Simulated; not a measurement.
# A computed series for Al2O3: response to strain

Start from Al$_{2}$O$_{3}$ in the corundum structure (space group R-3c, No. 167).

```xyz
10
Lattice="2.3869 1.3781 4.3382 -2.3869 1.3781 4.3382 0.0000 -2.7561 4.3382" Properties=species:S:1:pos:R:3 pbc="T T T"
Al     0.0000     0.0000     8.4325
Al     0.0000     0.0000     1.9251
Al     0.0000     0.0000     4.5822
Al     0.0000     0.0000    11.0895
O      0.7301     1.4916     5.4228
O     -1.6568    -0.1136     5.4228
O     -0.7301    -1.4916     7.5919
O     -0.9268     1.3781     7.5919
O      1.6568     0.1136     7.5919
O      0.9268    -1.3781     5.4228
```

Cartesian axes are those of the cell as printed.

Strains are applied to the cell and any free atomic positions relax.

The values are results of plane-wave PAW DFT at the PBEsol level (unnamed code 420 eV), spin-orbit coupling left out, not measurements.

Candidates:
(a) uniaxial strain ε_zz = −0.75 %
(b) uniaxial strain ε_zz = −2.25 %
(c) uniaxial strain ε_zz = −1.50 %

Notes on the quantities. energy relative to the base: free energy F.

Order them by energy relative to the base, highest first.

(b) uniaxial strain ε_zz = −2.25 % (+6.5 meV/atom), (c) uniaxial strain ε_zz = −1.50 % (+2.9 meV/atom), (a) uniaxial strain ε_zz = −0.75 % (+0.7 meV/atom)

Stability against distortions was not tested.
